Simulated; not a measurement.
The starting structures come from a database of crystals and need not be the phases stable at ambient conditions.

# Evanescent states of SiO2 (I-42d, 6 atoms a cell, 15.0 Å³ an atom) along the normal of (110)

The numbers are results of r2SCAN (plane waves, PAW), not measurements.

The gap is the functional's own. No spin-orbit coupling. Mid-gap values are those at the computed energy nearest the middle.

Energies count from the valence-band top; κ is the least over a 6×6 mesh across the current.

```json
[
 {"E (eV)": "0.15", "κ (1/Å)": "0.347", "where": "Γ"},
 {"E (eV)": "0.45", "κ (1/Å)": "0.493", "where": "Γ"},
 {"E (eV)": "0.75", "κ (1/Å)": "0.543", "where": "Γ"},
 {"E (eV)": "1.05", "κ (1/Å)": "0.566", "where": "Γ"},
 {"E (eV)": "1.35", "κ (1/Å)": "0.578", "where": "Γ"},
 {"E (eV)": "1.65", "κ (1/Å)": "?", "where": "Γ"},
 {"E (eV)": "1.95", "κ (1/Å)": "?", "where": "Γ"},
 {"E (eV)": "2.25", "κ (1/Å)": "?", "where": "Γ"},
 {"E (eV)": "2.55", "κ (1/Å)": "?", "where": "Γ"},
 {"E (eV)": "2.85", "κ (1/Å)": "?", "where": "Γ"},
 {"E (eV)": "3.15", "κ (1/Å)": "?", "where": "Γ"},
 {"E (eV)": "3.45", "κ (1/Å)": "?", "where": "Γ"},
 {"E (eV)": "3.75", "κ (1/Å)": "?", "where": "Γ"},
 {"E (eV)": "4.05", "κ (1/Å)": "?", "where": "Γ"},
 {"E (eV)": "4.35", "κ (1/Å)": "0.493", "where": "Γ"},
 {"E (eV)": "4.65", "κ (1/Å)": "?", "where": "Γ"},
 {"E (eV)": "4.95", "κ (1/Å)": "?", "where": "Γ"},
 {"E (eV)": "5.25", "κ (1/Å)": "0.401", "where": "Γ"},
 {"E (eV)": "5.55", "κ (1/Å)": "0.357", "where": "Γ"},
 {"E (eV)": "5.85", "κ (1/Å)": "0.304", "where": "Γ"},
 {"E (eV)": "6.15", "κ (1/Å)": "0.233", "where": "Γ"},
 {"E (eV)": "6.45", "κ (1/Å)": "0.116", "where": "Γ"}
]
```

Problem. Some entries are withheld; supply them.

Solution. 
- 1.65, κ (1/Å): 0.584
- 1.95, κ (1/Å): 0.586
- 2.25, κ (1/Å): 0.585
- 2.55, κ (1/Å): 0.580
- 2.85, κ (1/Å): 0.573
- 3.15, κ (1/Å): 0.563
- 3.45, κ (1/Å): 0.550
- 3.75, κ (1/Å): 0.534
- 4.05, κ (1/Å): 0.515
- 4.65, κ (1/Å): 0.467
- 4.95, κ (1/Å): 0.437
